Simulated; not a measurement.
The starting structures come from a database of crystals and need not be the phases stable at ambient conditions.

By PBEsol, the system below comes out a metal.

The ballistic (Sharvin) conductance counts the channels at the Fermi level: G/A = (e²/h) × channels of both spins per area.

Data:

```xyz
8
Lattice="3.5852 0.0000 0.0000 0.0000 6.2762 0.0000 0.0000 0.0000 5.5715" Properties=species:S:1:pos:R:3 pbc="T T T"
Ge     0.8963     2.6435     4.4926
Ge     2.6889     3.6327     1.0789
Ge     2.6889     5.7816     3.8647
Ge     0.8963     0.4946     1.7068
Ir     0.8963     4.9616     5.5591
Ir     2.6889     1.3146     0.0124
Ir     2.6889     1.8235     2.7982
Ir     0.8963     4.4527     2.7733
```

Space group of this cell: Pnma. The cell is taken as given; by PBEsol its mean pressure is -2.5 GPa.

The current flows along the normal of the first two printed cell vectors. No spin-orbit coupling; the value is a mean over 0.1 eV about the Fermi level.

Problem. Predict the ballistic conductance per area from PBEsol.

Solution. 0.52 × 10¹⁵ S/m² for both spins.
